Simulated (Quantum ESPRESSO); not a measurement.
Worked example: self-consistent single point of Li (P-1, 2 atoms in the cell) in Quantum ESPRESSO

Method: PBEsol, GBRV 1.5 ultrasoft (PBESOL) pseudopotentials (plane waves; Quantum ESPRESSO).

Input as run:

```fortran
&control
  calculation = 'scf'
  prefix = 'run'
  outdir = './tmp'
  pseudo_dir = './'
  verbosity = 'high'
  tprnfor = .true.
  tstress = .true.
/
&system
  ibrav = 0
  nat = 2
  ntyp = 1
  ecutwfc = 40
  ecutrho = 200
  occupations = 'smearing'
  smearing = 'marzari-vanderbilt'
  degauss = 0.0073499
/
&electrons
  conv_thr = 1.0d-8
/
ATOMIC_SPECIES
Li     6.9400  li_pbesol_v1.4.uspp.F.UPF
CELL_PARAMETERS angstrom
   3.111000000     0.000000000     0.000000000
  -1.555500000     2.694205000     0.000000000
   0.000000000     0.000000000     5.093000000
ATOMIC_POSITIONS bohr
Li   -0.130994496    3.317629692    2.524887451
Li    3.070463483    1.773679881    7.099487702
K_POINTS automatic
16 16 9  0 0 0
```

Output (repeated stretches shortened):

```
     Message from routine setup:
     using ibrav=0 with symmetry is DISCOURAGED, use correct ibrav instead
     G-vector sticks info
     --------------------
     sticks:   dense  smooth     PW     G-vecs:    dense   smooth      PW
     Sum         475     379    121                13837     9897    1737

     bravais-lattice index     =            0
     lattice parameter (alat)  =       5.8789  a.u.
     unit-cell volume          =     288.0719 (a.u.)^3
     number of atoms/cell      =            2
     number of atomic types    =            1
     number of electrons       =         6.00
     number of Kohn-Sham states=            7
     kinetic-energy cutoff     =      40.0000  Ry
     charge density cutoff     =     200.0000  Ry
     scf convergence threshold =      1.0E-08
     mixing beta               =       0.7000
     number of iterations used =            8  plain     mixing
     Exchange-correlation= SLA  PW   PSX  PSC
                           (   1   4  10   8   0   0   0)

     crystal axes: (cart. coord. in units of alat)
               a(1) = (   1.000000   0.000000   0.000000 )
               a(2) = (  -0.500000   0.866025   0.000000 )
               a(3) = (   0.000000   0.000000   1.637094 )

     reciprocal axes: (cart. coord. in units 2 pi/alat)
               b(1) = (  1.000000  0.577350 -0.000000 )
               b(2) = (  0.000000  1.154701  0.000000 )
               b(3) = (  0.000000 -0.000000  0.610838 )

     ./li_pbesol_v1.4.uspp.F.UPF
     Pseudo is Ultrasoft, Zval =  3.0
     Using radial grid of  751 points,  5 beta functions with:
     Q(r) pseudized with 10 coefficients,  rinner =    1.150   1.150   1.150

     atomic species   valence    mass     pseudopotential
     Li                3.00     6.94000     Li( 1.00)

      2 Sym. Ops., with inversion, found

   Cartesian axes

     site n.     atom                  positions (alat units)
         1        Li     tau(   1) = (  -0.0222820   0.5643247   0.4294802  )
         2        Li     tau(   2) = (   0.5222820   0.3017007   1.2076140  )

   Crystallographic axes

     site n.     atom                  positions (cryst. coord.)
         1        Li     tau(   1) = (  0.3035310  0.6516260  0.2623430  )
         2        Li     tau(   2) = (  0.6964690  0.3483740  0.7376570  )

     number of k points=  1154  Marzari-Vanderbilt smearing, width (Ry)=  0.0073
                       cart. coord. in units 2pi/alat
        k(    1) = (   0.0000000   0.0000000   0.0000000), wk =   0.0008681
        k(    2) = (   0.0000000   0.0000000   0.0678709), wk =   0.0017361
        k(    3) = (   0.0000000   0.0000000   0.1357419), wk =   0.0017361
   [... 1151 lines left out ...]
[... 252606 characters left out ...]
  -0.1377   0.3804   6.5291   7.0898   8.5291

     occupation numbers
     1.0000   1.0000   1.0000   1.0000   0.0000   0.0000   0.0000

          k = 0.3750 0.0722 0.2715 (  1230 PWs)   bands (ev):

   -45.2504 -45.2468  -0.1509   0.3592   6.6423   7.2832   8.5468

     occupation numbers
     1.0000   1.0000   1.0000   1.0000   0.0000   0.0000   0.0000

          k =-0.3750-0.0722 0.2715 (  1230 PWs)   bands (ev):

   -45.2504 -45.2469  -0.1537   0.3630   6.6739   7.2866   8.3180

     occupation numbers
     1.0000   1.0000   1.0000   1.0000   0.0000   0.0000   0.0000

   [... 410 blocks of this kind left out ...]

     the Fermi energy is     0.7756 ev

!    total energy              =     -28.73918668 Ry
     estimated scf accuracy    <          5.2E-12 Ry
     smearing contrib. (-TS)   =       0.00000062 Ry
     internal energy E=F+TS    =     -28.73918730 Ry

     The total energy is F=E-TS. E is the sum of the following terms:
     one-electron contribution =     -19.69125779 Ry
     hartree contribution      =       7.38516412 Ry
     xc contribution           =      -6.53755550 Ry
     ewald contribution        =      -9.89553813 Ry

     convergence has been achieved in   8 iterations

     Forces acting on atoms (cartesian axes, Ry/au):

     atom    1 type  1   force =     0.00116718    0.00067940   -0.00543862
     atom    2 type  1   force =    -0.00116718   -0.00067940    0.00543862

     Total force =     0.007925     Total SCF correction =     0.000001

          total   stress  (Ry/bohr**3)                   (kbar)     P=       -6.18
  -0.00003699   0.00001436  -0.00000442           -5.44        2.11       -0.65
   0.00001436  -0.00005385  -0.00000257            2.11       -7.92       -0.38
  -0.00000442  -0.00000257  -0.00003525           -0.65       -0.38       -5.19

   JOB DONE.
```

The run converged in 8 iterations.

The starting cell comes from a database of published, mostly measured structures (it also holds non-ambient and calculated ones), without a prior relaxation at this level. Its atoms were displaced at random from the sites of space group no. 194.

Cost on one core of a shared machine: roughly 2 min.
